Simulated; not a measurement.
Amorphous Si$_{120}$O$_{60}$, 180 atoms at 2.10 g/cm³, one PBE-relaxed geometry, zone centre. Methods: PBE, scalar-relativistic without spin-orbit coupling; r2SCAN, scalar-relativistic without spin-orbit coupling. Plane waves to 420 eV (r2SCAN 500 eV). The usual formal charges leave 360 electrons over, so the level spacing at the Fermi energy parts defect or band states and needn't be the band gap. The spacing shifts with the k-mesh, so it is a value of this cell and mesh. The higher rungs were started with moments on some atoms, which died out.

Preparation: random packing, a CHGNet melt and quench, and a DFT relaxation. O atoms were pushed apart under 1.9 Å during the dynamics, to hinder bonds among them. The hot cell started wider than the set density and was brought back towards it in steps. It is the lowest in DFT energy of 8 quenches. It is a model cell: composition and starting density were chosen by hand, and all elements were melted together. No dispersion term was used. Its density started from a set value of 2.10 and ended at 2.10 g/cm³. The quench (nominally 290 K/ps over its main leg) was far faster than any real one, so the model tends to hold more defects than a real film. One small periodic cell is one sample of the glass; other quenches scatter about these values. The volume was held where the preparation left it and the shape relaxed, at a PBE pressure of -1.6 GPa (tension). Stress components on the final sampling reach 1.6 GPa. On a 2×2×2 Γ-centred mesh force components of up to 0.13 eV/Å stay, since the relaxation ran on the zone centre alone.

The relaxation ran on the zone centre alone. At PBE the level spacing at the Fermi energy is 0.26 eV on a 2×2×2 Γ-centred mesh, and the spacing at the zone centre alone 0.35 eV.

Question: What zone-centre spacing does r2SCAN give, roughly?

Answer: 0.42 eV (+0.08 eV against PBE).

The highest filled and the lowest empty state spread over these numbers of atoms (participation numbers): PBE: 31.4 and 38.5; r2SCAN: 29.3 and 36.4.
